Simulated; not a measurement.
We consider CsCl-type FeAl, described by LDA (plane waves, PAW).

Run with plane-wave cutoff 520 eV, 16×16×16 k mesh, Fermi–Dirac smearing 0.1 eV, perturbation theory, force constants from a 4×4×4 q mesh, no spin polarisation, scalar-relativistic PAW data made under PBE.

Quasi-harmonic lattice constant against temperature at zero pressure (zero-point motion included); the last value is withheld.

```
T (K)  lattice constant (Å)
-----  --------------------
300                  2.8212
400                  2.8239
500                  2.8269
600                  2.8300
700                  2.8332
800                       ?
```

Fit a straight line to the rows shown and predict the value at 800 K, and give the mean linear expansion coefficient over the rows shown.

Means: 500 K and 2.82704 Å. Σ(T − T̄)(y − ȳ) = 3.0100 and Σ(T − T̄)² = 100000, so the slope is 3.01e-05 Å/K. Divided by the mean, α = 10.6 × 10⁻⁶/K. At 800 K: 2.82704 + (3.01e-05) × 300 = 2.8361 Å. The run gives 2.8365 Å.

At 300 K the run's own coefficient is 9.3 × 10⁻⁶/K.

Anharmonicity beyond the change of volume is left out.

The program is a code for electronic structure.
